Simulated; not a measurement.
Stackings of close-packed CdTe layers, whether or not another structure of CdTe lies lower:

A. CdTe, stacking ABC
B. CdTe, stacking ACBACBCBACBABACBAC
C. CdTe, stacking AC

Levels used, each named beside its values: PBE (plane waves to 420 eV, PAW); HSE06 (plane waves to 420 eV, PAW). Geometries and values that name no level are of the first. No spin–orbit coupling; with elements this heavy it can move edges by tenths of an eV. HSE06 ran on meshes of its own (6×6×6, 6×6×3); its edges and gaps are taken over the mesh and over extra points off it, mostly where PBE has its edges.

Problem. Order them by energy over the cubic form, lowest first.

Solution. A (0.0 meV/atom), B (1.2 meV/atom), C (3.7 meV/atom)
